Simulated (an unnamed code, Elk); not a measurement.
An Elk input for a self-consistent single point of Ni₃Pb₂Se₂ (R-3m, 7 atoms in the cell) (DFT, PBEsol, all-electron FP-LAPW, Elk's shipped species files, default APW+lo basis):

```
tasks
  0

xctype
  22

rgkmax
  7.0

rmtscf
  0.85

stype
  0

swidth
  0.00367493

avec
    5.2897645821    3.0540470054    8.9697985896
   -5.2897645821    3.0540470054    8.9697985896
    0.0000000000   -6.1080940108    8.9697985896

atoms
  3   : nspecies
  'Ni.in'   : spfname
  3   : natoms; atposl, bfcmt below
  0.0000000000  0.0000000000  0.5000000000    0.0 0.0 0.0
  0.5000000000  0.0000000000  0.0000000000    0.0 0.0 0.0
  0.0000000000  0.5000000000  0.0000000000    0.0 0.0 0.0
  'Pb.in'   : spfname
  2   : natoms; atposl, bfcmt below
  0.0000000000  0.0000000000  0.0000000000    0.0 0.0 0.0
  0.5000000000  0.5000000000  0.5000000000    0.0 0.0 0.0
  'Se.in'   : spfname
  2   : natoms; atposl, bfcmt below
  0.7226370000  0.7226370000  0.7226370000    0.0 0.0 0.0
  0.2773630000  0.2773630000  0.2773630000    0.0 0.0 0.0

ngridk
  4 4 4
```

**Question.** Write the same calculation as an input for the unnamed code.

**Answer.** This is the input that was run; spellings and numerical settings could be chosen otherwise.

Unnamed-code input:
```yaml
# Ni3(PbSe)2
crystal:
  lattice:
    - [2.79922300, 1.61613200, 4.74661300]
    - [-2.79922300, 1.61613200, 4.74661300]
    - [0.00000000, -3.23226400, 4.74661300]
  atoms:
    - { symbol: Ni, position: [0.00000000, 0.00000000, 0.50000000] }
    - { symbol: Ni, position: [0.50000000, 0.00000000, 0.00000000] }
    - { symbol: Ni, position: [0.00000000, 0.50000000, 0.00000000] }
    - { symbol: Pb, position: [0.00000000, 0.00000000, 0.00000000] }
    - { symbol: Pb, position: [0.50000000, 0.50000000, 0.50000000] }
    - { symbol: Se, position: [0.72263700, 0.72263700, 0.72263700] }
    - { symbol: Se, position: [0.27736300, 0.27736300, 0.27736300] }
kpoints:
  mp_grid: { grid: [4, 4, 4] }
hamiltonian:
  xc: pbesol
  pseudopotentials: { paw: { folder: ./paw }, kind: paw }
scf:
  occupations: { method: gaussian, width: 0.1 eV }
output:
  forces: true
  eigenvalues: true
  stress: true
```

Basis, cutoffs, solver keys and any potentials are the target program's own. This input uses DFT, PBEsol, plane waves, PAW files made with PBE.

The starting cell comes from a database of computed structures (which also holds hypothetical and non-ambient phases and stackings), without a prior relaxation at this level. For this run, on top of that: lattice scaled by 0.98.
